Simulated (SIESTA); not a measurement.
Band structure of a sheet of CdI2 (3 atoms in the cell).

```xyz
3
Lattice="4.2400 0.0000 0.0000 -2.1200 3.6719 0.0000 0.0000 0.0000 17.4474" Properties=species:S:1:pos:R:3 pbc="T T T"
Cd     0.1094     0.0613     8.8026
I     -0.0944     2.3864    10.3722
I      2.1051     1.2242     6.9963
```

Level of theory: GGA PBE, numerical atomic orbitals TZP, PseudoDojo PBE standard norm-conserving potentials (rewritten from UPF to PSML) (SIESTA 5.4.2).

Settings: XC.functional = GGA; XC.authors = PBE; potentials = PseudoDojo PBE standard; PAO.BasisSize = TZP; PAO.EnergyShift = 0.01 Ry; MeshCutoff = 400 Ry; kgrid.MonkhorstPack = 6 6 1; OccupationFunction = FD; ElectronicTemperature = 100 meV; MaxSCFIterations = 150; SCF.Mixer.Method = Pulay; SCF.Mixer.Weight = 0.1; SCF.Mixer.History = 8; SCF.DM.Tolerance = 1.0E-05.

The starting cell was generated: these elements placed on a structure prototype, without a prior relaxation; it need not be a known phase or ordering of this composition. Its atoms were displaced at random. Spin-orbit coupling is off. Values carry the incompleteness of an atom-centred basis.

Task: Predict the gap along the standard path and the places of the band edges.

Result: The gap along the path is 2.50 eV, from Γ to M; the smallest direct gap on it is 2.84 eV.

Levels in eV from the top of the valence band on the path, bands 14 to 18:
```csv
point,14,15,16,17,18
Γ,-0.92,-0.66,-0.13,0.00,3.08
M,-1.80,-1.66,-0.69,-0.34,2.50
K,-2.49,-2.18,-0.88,-0.68,3.23
```

Higher empty bands are left out: an atom-centred basis made for the valence describes them poorly.
